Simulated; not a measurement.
The parent structure is Na2CO3 (space group P6_3/mmc, No. 194; a = 5.276 Å, c = 6.355 Å; a cell from a computed database, its experimental status unchecked).

(Cell as relaxed with PBE.)

Levels (PAW): PBE (420 eV, spin-orbit coupling left out); r2SCAN (500 eV, no SOC).

Each level relaxes its own structure.

```csv
base,PBE,r2SCAN
volume per atom,12.76 Å³,12.04 Å³
lattice parameter a,5.276 Å,5.216 Å
band gap,3.18 eV,3.98 eV
```

The change: hydrostatic tension (pressure −2 GPa).

| quantity | PBE | r2SCAN |
|---|---|---|
| mean gap deformation potential ΔEg/Δln V | -3.5 eV | ? |
| lattice parameter a | 5.326 Å | ? |
| valence-band top at Γ (three highest levels, from the VBM) | 0.00, -0.07, -1.67 eV | ? |
| electron mass | 0.62 mₑ (at Γ) | ? |

Q: Given the PBE results, estimate those of r2SCAN.

A: 
- mean gap deformation potential ΔEg/Δln V, r2SCAN: -4.1 eV
- lattice parameter a, r2SCAN: 5.255 Å
- valence-band top at Γ (three highest levels, from the VBM), r2SCAN: 0.00, -0.10, -1.71 eV
- electron mass, r2SCAN: 0.58 mₑ along c, 0.64 mₑ across (at Γ)

PBE's mean gap deformation potential ΔEg/Δln V lies 0.54 eV above r2SCAN's; PBE's lattice parameter a lies 0.071 Å above r2SCAN's (1.3 %). Neither level is exact; r2SCAN is the comparison here, not a measurement.

Load acts through the strain it causes; cell and atoms are relaxed under it. Masses are band curvatures over ±0.01 Å⁻¹ around the edge. No phonon test of stability was made.
